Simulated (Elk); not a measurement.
# Short convergence ladders for Os (P-3m1, 2 atoms in the cell)

```yaml
crystal:
  lattice:
    - [1.35817, -2.35243, 0.00000]
    - [1.35817, 2.35243, 0.00000]
    - [0.00000, 0.00000, 4.29840]
  atoms:
    - { symbol: Os, position: [0.33333, 0.66667, 0.26163] }
    - { symbol: Os, position: [0.66667, 0.33333, 0.75000] }
```

Base method: PBE, all-electron FP-LAPW, Elk's shipped species files, APW+lo basis with extra local orbitals in Elk.

Base settings: xctype = 20; rgkmax = 7.5; swidth = 0.00367493 Ha; ngridk = 6 6 4; gmaxvr = 16 1/bohr; nxlo = 2; lorbcnd = true; rmtscf = 0.83; lmaxi = 3; maxscl = 100.

**Shifted k-point meshes**

In this ladder: vkloff = 0.5 0.5 0.5.

Only quantities that move along the ladder and can be compared are tabulated.

```csv
ngridk,free energy less the last step's (meV/atom)
2 2 2,-0.16
4 4 2,84.90
5 5 3,-35.09
7 7 4,-22.55
8 8 5,0.00
```

Coarsest ngridk that holds the free energy within 5 meV/atom: not settled: the last two steps still differ by 23 meV/atom, over half the tolerance, so the ladder does not show it.

**The k-point mesh at a smearing width of 0.05 eV**

In this ladder: swidth = 0.00183747 Ha.

Only quantities that move along the ladder and can be compared are tabulated.

| ngridk | free energy less the last step's (meV/atom) |
|---|---|
| 5 5 3 | 61.22 |
| 6 6 3 | 72.92 |
| 7 7 4 | 36.78 |
| 9 9 5 | -10.53 |
| 13 13 7 | 0.00 |

Coarsest ngridk that holds the free energy within 5 meV/atom: not settled: the last two steps still differ by 11 meV/atom, over half the tolerance, so the ladder does not show it.

**The number of bands**

The mesh stays at the base's, so the ladder's end is converged at best in this setting alone.

Only quantities that move along the ladder and can be compared are tabulated.

```csv
nempty,free energy less the last step's (meV/atom)
0.5 per atom,162.22
1.5 per atom,0.04
4.5 per atom,0.00
15.5 per atom,0.00
```

Coarsest nempty that holds the free energy within 2 meV/atom of the last step, with all finer ones: 1.5 per atom; the step before is off by 160 meV/atom.

On the base run: the starting cell has typed, rounded lattice constants, without a prior relaxation at this level. Its lattice was rescaled by up to half a per cent. One atom was moved a little off its site on purpose. Spin polarisation is off. Values depend on the basis (sphere radii, cutoffs, local orbitals), which need not be converged. Without a gap this mesh is coarse (it stands for a supercell whose shortest vector is 16 Å).
